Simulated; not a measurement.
Al (fcc), Σ3 (110) twist. One Sc atom replaces one Al atom in a bicrystal of 31 atoms (one solute to 35 Å² of one boundary, a high coverage); atoms relaxed, cell held. Energies count from the site farthest from both boundaries, which lies only 4.2 Å away; negative means that the solute is drawn to the site. The cell is neutral. k-points: Γ-centred 5×7×2 mesh; occupations: Fermi-Dirac, 0.10 eV; spin polarisation not allowed. Spin-orbit coupling is left out.

Sites tried, by distance from the nearest boundary plane (Å): 0.09, 0.09, 0.14, 1.34.

Problem. Does Sc segregate by the program with PBE, and with what energy at each site?

Solution. 0.09 Å: 0.91 eV; 0.09 Å: 0.91 eV; 0.14 Å: 1.04 eV; 1.34 Å: 0.90 eV. No site tried binds it by more than 0.05 eV.
